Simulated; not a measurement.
Start of a relaxation of GaN-ML on GaN-ML (facing Ga atop N, held by symmetry; GaN-ML a predicted or substrate-bound sheet, here free):

```yaml
crystal:
  lattice:
    - [3.20705, 0.00000, 0.00000]
    - [-1.60352, 2.77738, 0.00000]
    - [0.00000, 0.00000, 21.35000]
  atoms:
    - { symbol: Ga, position: [0.33333, 0.66667, 0.42155] }
    - { symbol: N, position: [0.66666, 0.33333, 0.42155] }
    - { symbol: Ga, position: [0.66666, 0.33333, 0.57845] }
    - { symbol: N, position: [0.00000, 0.00000, 0.57845] }
```

Computed with PBE+D3(BJ) (plane waves to 420 eV, PAW). No spin–orbit coupling. Its k-point mesh 12×12×1, Fermi–Dirac width 0.01 eV. A dipole correction is on.

Held fixed: the whole cell; free forces relaxed under 0.012 eV/Å.

### Question
What does it relax into, and how much energy is released?

### Answer
The energy falls by 0.018 eV, and the end has space group P3m1, which the start had and the run cannot lower; the largest move of an atom within the cell is 0.163 Å (Ga3).

```yaml
crystal:
  lattice:
    - [3.20705, 0.00000, 0.00000]
    - [-1.60352, 2.77738, 0.00000]
    - [0.00000, 0.00000, 21.35000]
  atoms:
    - { symbol: Ga, position: [0.33333, 0.66667, 0.42858] }
    - { symbol: N, position: [0.66667, 0.33333, 0.42801] }
    - { symbol: Ga, position: [0.66667, 0.33333, 0.57083] }
    - { symbol: N, position: [0.00000, 0.00000, 0.57258] }
```
